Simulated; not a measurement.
## (Ce,Sn)O2: CeSnO$_{4}$

A 24-atom cell of (Ce,Sn)O2 started in the monoclinic (baddeleyite) structure, site fractions Ce 0.500, Sn 0.500, short-range order 0.00 among the nearest mixed sites of the first mixed sublattice (0 is random, a negative value favours unlike neighbours), space group P1 at the end.

All values below come from PBE (plane waves to 420 eV, PAW). Spin–orbit coupling is left out; the runs are not spin-polarised; cerium has no Hubbard term. Its k-point mesh 2×4×4, Fermi–Dirac width 0.01 eV.

```
Item                                                                                                                                                                                                                                Result
--------------------------------------------------------  --------------------------------------------------------------------------------------------------------------------------------------------------------------------------------
volume per atom                                                                                                                                                                                                                   13.40 Å³
Ce–O bonds (within 1.22 times the sum of covalent radii)                                                                                                                                      2.419 Å on average, from 2.168 to 2.877 (32)
O–Sn bonds (within 1.22 times the sum of covalent radii)                                                                                                                                      2.118 Å on average, from 2.045 to 2.271 (24)
check of the structure type                               not passed: over a tenth of the atoms count other neighbours than the ideal type within 1.2 times their shortest bond (scaled by covalent radii), so no mixing enthalpy is given
PBE gap over the mesh and listed points off it                                                                                                                                                                                     1.87 eV
```

```xyz
24
Lattice="10.7562 0.0002 -0.7721 0.0000 5.2540 0.0141 0.3967 0.0164 5.6609" Properties=species:S:1:pos:R:3 pbc="T T T"
Sn     1.6728     2.6113     3.7856
Ce     6.9723     2.6879     3.6596
Sn     4.2177     2.4904     1.5413
Ce     9.4334     2.7854     0.8299
Sn     4.3029     5.1241     4.3877
Ce     9.7954     5.4180     3.6531
Ce     1.4762     0.0532     1.2000
Sn     6.7407    -0.0207     0.5728
O      0.7166     1.5857     5.3143
O      6.0953     0.8386     4.5882
O      5.1028     3.8393     0.1772
O     10.4706     4.3181    -0.3439
O      5.0695     3.7337     3.0490
O     10.8641     3.9323     2.4133
O      0.3812     1.3712     2.5940
O      5.9454     1.4269     1.8019
O      2.6322     4.0581     4.8913
O      8.2473     4.0079     4.8871
O      3.2732     1.0986     0.3242
O      8.2051     1.2976    -0.2464
O      3.2360     1.2178     3.1456
O      8.6083     1.7047     2.6316
O      2.4722     3.4556     2.0094
O      7.9045     4.2118     1.9672
```
